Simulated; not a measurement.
ZnS (R3m, No. 160, 36 atoms in the cell; start mp-1198139; a measured phase of this formula has another space group) was calculated with PBEsol (PAW).

Settings: plane-wave cutoff 520 eV, 8×8×8 k mesh, Fermi–Dirac smearing 0.01 eV, scalar-relativistic PAW data made under PBE.

Cell (relaxed at this level):

```
CELL_PARAMETERS angstrom
      1.89309     1.09297    55.71017
     -1.89309     1.09297    55.71017
      0.00000    -2.18595    55.71017
ATOMIC_POSITIONS crystal
  Zn 0.00004 0.00004 0.00004
  Zn 0.05556 0.05556 0.05556
  Zn 0.11108 0.11108 0.11108
  Zn 0.14815 0.14815 0.14815
  Zn 0.20367 0.20367 0.20367
  Zn 0.24074 0.24074 0.24074
  Zn 0.27780 0.27780 0.27780
  Zn 0.35188 0.35188 0.35188
  Zn 0.40740 0.40740 0.40740
  Zn 0.46295 0.46295 0.46295
  Zn 0.51850 0.51850 0.51850
  Zn 0.59260 0.59260 0.59260
  Zn 0.64817 0.64817 0.64817
  Zn 0.70372 0.70372 0.70372
  Zn 0.75924 0.75924 0.75924
  Zn 0.83332 0.83332 0.83332
  Zn 0.88887 0.88887 0.88887
  Zn 0.96297 0.96297 0.96297
  S  0.01391 0.01391 0.01391
  S  0.06944 0.06944 0.06944
  S  0.12496 0.12496 0.12496
  S  0.16203 0.16203 0.16203
  S  0.21754 0.21754 0.21754
  S  0.25461 0.25461 0.25461
  S  0.29167 0.29167 0.29167
  S  0.36575 0.36575 0.36575
  S  0.42128 0.42128 0.42128
  S  0.47685 0.47685 0.47685
  S  0.53237 0.53237 0.53237
  S  0.60650 0.60650 0.60650
  S  0.66207 0.66207 0.66207
  S  0.71760 0.71760 0.71760
  S  0.77312 0.77312 0.77312
  S  0.84720 0.84720 0.84720
  S  0.90277 0.90277 0.90277
  S  0.97684 0.97684 0.97684
```

Q: Predict the band gap.

A: 
- band gap = 2.10 eV (direct)

Computed values are for the static lattice.

A start named mp-… is a Materials Project structure, which need not be a measured phase.

The program is a quantum-chemistry and plane-wave code.
